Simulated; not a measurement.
**What Al → In does to AlP**

The parent structure is AlP in the zinc blende structure (space group F-43m, No. 216; a = 5.479 Å).

The change: every Al is replaced by In, then cell and atoms are relaxed.

All numbers come from an electronic-structure code, r2SCAN, PAW, cutoff 500 eV, no spin-orbit coupling. Γ-centred 10×10×10 mesh, Fermi–Dirac width 0.05 eV.

The density goes up by 2.36 g/cm³, from 2.34 g/cm³ to 4.70 g/cm³ and the lattice parameter a grows by 0.428 Å (5.479 Å → 5.907 Å). The space group stays F-43m (No. 216) and the shortest interatomic distance grows by 0.1855 Å, from 2.372 Å to 2.558 Å. The band gap drops by 0.90 eV, from 1.93 eV to 1.03 eV and the gap character changes from indirect, Γ → X to direct at Γ. The width of the top valence band goes up by 0.044 eV to 2.90 eV and the electron mass goes from 0.76 mₑ along k, 0.25 mₑ across (at X) to 0.074 mₑ (at Γ). The hole mass (degenerate bands, along [100]) becomes 0.073, 0.44, 0.44 mₑ (at Γ) (base: 0.22, 0.54, 0.54 mₑ (at Γ)).

Masses are band curvatures over ±0.01 Å⁻¹ around the edge. Along k means along the line from Γ to the band edge. No phonon test of stability was made.
